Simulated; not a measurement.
## Effective masses and thermopower of BaTiO₃ (R3m)

```
BaTiO3
1.0
    2.81760     1.62674     2.30859
   -2.81760     1.62674     2.30859
    0.00000    -3.25349     2.30859
Ba Ti O
1 1 3
Cartesian
  0.00000   0.00000   0.00306
  0.00000   0.00000   3.54217
 -1.39115   0.80318   4.52298
  0.00000  -1.60637   4.52298
  1.39115   0.80318   4.52298
```

Computed with r2SCAN, rigid bands (plane waves, PAW, scalar-relativistic). Condition of this run: functional r2SCAN on the same cell. How the cell was made: cell and atoms relaxed with PBEsol.

```yaml
band_gap: 2.73 eV
electron conductivity mass (300 K, dilute): 1.44 (x), 1.44 (y), 1.21 (z) mₑ
hole conductivity mass (300 K, dilute): 2.0 (x), 2.0 (y), 1.97 (z) mₑ
effective density of states N_c (300 K): 1.3e20 cm⁻³
effective density of states N_v (300 K): 3.4e20 cm⁻³
density_of_states_mass_electrons: 3.0 mₑ
density_of_states_mass_holes: 5.6 mₑ
Seebeck coefficient, n-type 1e19 cm⁻³, 300 K: -443 μV/K
Seebeck coefficient, p-type 1e19 cm⁻³, 300 K: 550 μV/K
```

Rigid bands; masses and Seebeck coefficients take one relaxation time τ for all states and one kind of carrier; polarons and phonon drag are left out. Spin-orbit coupling is left out; where it splits the top of the valence band, N_v and the p-type Seebeck coefficient come out somewhat high without it. Geometry: cell and atoms relaxed with PBEsol.

BaTiO3 (R3m) is not the form stable at room temperature and pressure; it is a metastable, high-pressure, high- or low-temperature or hypothetical form.
